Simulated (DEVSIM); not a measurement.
Structure: TaN/ZrO2/n-Si capacitor, at 250 K.

```
layer (left to right)  material  thickness (nm)  Nd (cm⁻³)
---------------------  --------  --------------  ---------
1                          ZrO2            18.0          -
2                            Si            2800     4.2e16
```

Metal gate on the left, work function 4.4 eV. Fixed charge at the semiconductor interface 1.4e11 cm⁻² (in units of +e); no interface traps.

This is a model device: material constants are rounded textbook-type values typed into the input, and sizes, dopings and lifetimes were drawn at random. Values at 300 K; Nc and Nv go as T^1.5, mobilities as T to minus their exponent, the gap by Varshni's rule with the affinity fixed.

```csv
parameter,ZrO2,Si
gap (eV),5.7,1.124
affinity (eV),2.6,4.05
permittivity,25,11.7
Nc (cm⁻³),-,2.86e19
Nv (cm⁻³),-,3.1e19
Varshni α (eV/K),-,0.000473
Varshni β (K),-,636
```

Simulated with DEVSIM: 1D Poisson equation in equilibrium, Boltzmann statistics, complete ionisation; no quantum confinement or tunnelling. Metal contacts follow the ideal Schottky-Mott rule: no Fermi-level pinning, no interface dipoles.

Base results: flat-band voltage (V) 0.20; minimum of the low-frequency capacitance (μF/cm²) 0.0670; threshold voltage (band bending 2φF) (V) -0.76.

**Question.** What follows from this one change: interface trap density 0 → 3e+11 cm^-2 eV^-1?

**Answer.** flat-band voltage little changed (0.21 V); minimum of the low-frequency capacitance 0.0670 → 0.107 μF/cm²; threshold voltage (band bending 2φF) -0.76 → -0.78 V.

**Question.** What follows from this one change: fixed charge 1.4e+11 → -2.68e+12 cm^-2?

**Answer.** flat-band voltage 0.20 → 0.56 V; minimum of the low-frequency capacitance 0.0670 → 0.0654 μF/cm²; threshold voltage (band bending 2φF) -0.76 → -0.39 V.

**Question.** What follows from this one change: substrate doping 4.2e+16 → 4.2e+15 cm^-3?

**Answer.** flat-band voltage 0.20 → 0.15 V; minimum of the low-frequency capacitance 0.0670 → 0.0236 μF/cm²; threshold voltage (band bending 2φF) -0.76 → -0.64 V.
